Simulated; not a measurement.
Take CaF$_{2}$ (space group Pmc2_1, No. 26; a = 3.4697 Å, b = 4.1055 Å, c = 5.8761 Å; a cell from a computed database, its experimental status unchecked) as the base.

Computed with PBEsol, no SOC.

One change was made to it. Results:

The band gap goes from 6.32 eV to zero; the volume per atom falls by 1.39 Å³, from 13.95 Å³ to 12.56 Å³.

**Question.** Which of these changes matches the shifts?
A) Ca → Be
B) F → O
C) Ca → Mg

**Answer.** B, F → O. For comparison, the band gap in the other runs: Ca → Mg gives 5.81 eV; Ca → Be gives 8.39 eV.

Whether these cells are dynamically stable was not tested. As relaxed here, CaO2, MgF2 and BeF2 are hypothetical phases, not in the database extracts checked. The final runs are not spin-polarised. CaO2 (to Pmma), BeF2 (to P-4m2) and MgF2 (still Pmc2_1) changed shape or symmetry markedly on relaxing and may have left the parent's structure type. In the relaxed CaO2 the oxygens form evenly spaced chains (O–O 1.86 Å to both neighbours), not the O–O pairs of real calcium peroxide, which is an insulator. The zero gap belongs to this chain structure, and pairing of the oxygens could open a gap.
